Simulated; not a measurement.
PBE against r2SCAN: Ca, Li interstitial (started 2.78 Å from the nearest host atom)

Take a 12-atom supercell of Ca in the fcc (Cu type) structure (space group Fm-3m, No. 225; a = 5.5265 Å) at its relaxed geometry as the base.

(Cell as relaxed with PBE.)

Levels (PAW): PBE (420 eV, no spin-orbit coupling); r2SCAN (500 eV, without spin-orbit coupling).

Each level relaxes its own structure.

One thing is altered: a neutral Li interstitial (started 2.76 Å from the nearest host atom in the PBE cell, 2.78 Å in the r2SCAN cell), atoms relaxed at fixed cell, starting from a slightly rattled geometry.

| quantity | PBE | r2SCAN |
|---|---|---|
| largest displacement of a host atom from its site in the perfect cell | 0.18 Å | 0.18 Å |
| final site of the added atom | 6 Ca at 2.93 Å (octahedral) | 6 Ca at 2.95 Å (octahedral) |
| pressure | 1.2 GPa | 1.2 GPa |

The two agree on the final site of the added atom (octahedral), the largest displacement of a host atom from its site in the perfect cell and the pressure. Neither level is exact; r2SCAN is the comparison here, not a measurement.

The cell is small, so the values are those of an ordered compound at a high defect concentration; dilute-limit values will differ.
